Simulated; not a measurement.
We consider ZrSiO4 (I4₁/amd, No. 141), described by HSE06 (PAW).

Run with plane-wave cutoff 500 eV, 6×6×6 k mesh, gaussian smearing 0.02 eV, scalar-relativistic PAW data made under PBE.

Cell (relaxed with r²SCAN):

```
CELL_PARAMETERS angstrom
     -3.31190     3.31190     2.99438
      3.31190    -3.31190     2.99438
      3.31190     3.31190    -2.99438
ATOMIC_POSITIONS crystal
  Zr 0.00000 0.00000 0.00000
  Zr 0.75000 0.25000 0.50000
  Si 0.50000 0.50000 0.00000
  Si 0.25000 0.75000 0.50000
  O  0.13689 0.32091 0.81598
  O  0.07091 0.75493 0.68402
  O  0.50493 0.32091 0.18402
  O  0.07091 0.38689 0.31598
  O  0.61311 0.92909 0.68402
  O  0.67909 0.86311 0.18402
  O  0.24507 0.92909 0.31598
  O  0.67909 0.49507 0.81598
```

**Question.** What does this level give for the band gap?

**Answer.** 
band gap: 6.46 eV (on the SCF k mesh)

Measured, for comparison: band gap 6 eV (temperature not stated, no zero-point or thermal correction, experimental value as cited; as tabulated in Pruneda and Artacho (2005), arXiv:cond-mat/0410737).

Note: cell and atoms aren't relaxed at this level (largest force component 0.07 eV/Å, pressure -1.5 GPa).

Spin–orbit coupling is not included.
